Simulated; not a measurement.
Base system: AlP in the zinc blende structure (space group F-43m, No. 216; a = 5.508 Å). Axes: x, y, z lie along the cube axes.

The values are results of Kohn–Sham DFT with the PBE functional, run with PAW and 420 eV plane waves, spin-orbit coupling left out, not measurements.

Now apply this change: compressive biaxial strain of 0.96 % in the plane normal to [111], as in epitaxy on a mismatched substrate; the out-of-plane cell vector and the atoms relax.

Problem. What does the calculation give for the energy relative to the base, ratio −ε⊥/ε∥ and in-plane stress after the change?

Solution. The energy rises by 2.2 meV/atom; the ratio −ε⊥/ε∥ comes out as 0.53; the mean in-plane stress (compression positive) is +1.8 GPa.

No phonon test of stability was made.
